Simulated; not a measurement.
The reference is Na2S in the anti-fluorite structure (space group Fm-3m, No. 225; a = 6.568 Å). Axes: x, y, z lie along the cube axes.

Computed with PBE (plane waves to 420 eV, PAW, scalar-relativistic without spin-orbit coupling).

Modification: the cell is stretched by 2.50 % along z with no lateral relaxation, atoms relaxed at fixed cell.

Problem. Predict the stress tensor and what it implies for the stiffness.

Solution. Stress of the strained cell less that of the base (GPa, compression positive):
```
  -0.34    0.00    0.00
   0.00   -0.34    0.00
   0.00    0.00   -1.30
```

Then −Δσ_ii/ε with ε = 0.0250 gives secant stiffness values (nonlinear terms included at this strain): C33 ≈ 52 GPa, C13 ≈ 14 GPa and C23 ≈ 14 GPa.

No phonon test of stability was made.

The program is an electronic-structure code.
